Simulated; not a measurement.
Take ScF$_{3}$ in the ReO3 type structure (space group Pm-3m, No. 221; a = 4.020 Å) as the base. Axes: x, y, z lie along the cube axes.

One thing is altered: strain tensor (xx, yy, zz, yz, xz, xy) = (−0.16, +1.43, +0.85, −0.27, +0.11, −0.07) %, atoms relaxed at fixed cell.

Levels (PAW): PBEsol (420 eV, no spin-orbit coupling); r2SCAN (500 eV, spin-orbit coupling left out).

The geometry is relaxed with PBEsol.

```
Item                           Result
--------------------  ---------------
PBEsol band gap               6.11 eV
PBEsol pressure             -1.91 GPa
PBEsol gap character  indirect, R → Γ
```

With r2SCAN at the same geometry, the band gap grows by 0.75 eV to 6.86 eV; the pressure rises by 0.64 GPa (-1.91 GPa → -1.27 GPa); the gap character is still indirect, R → Γ.

Single points use the geometry relaxed with PBEsol. Their cutoffs differ, which shifts pressures a little. Stability against distortions was not tested. The base started in R32 and relaxed to Pm-3m at this level. All final runs are without spin polarisation. k-point labels follow each cell's own Brillouin zone.
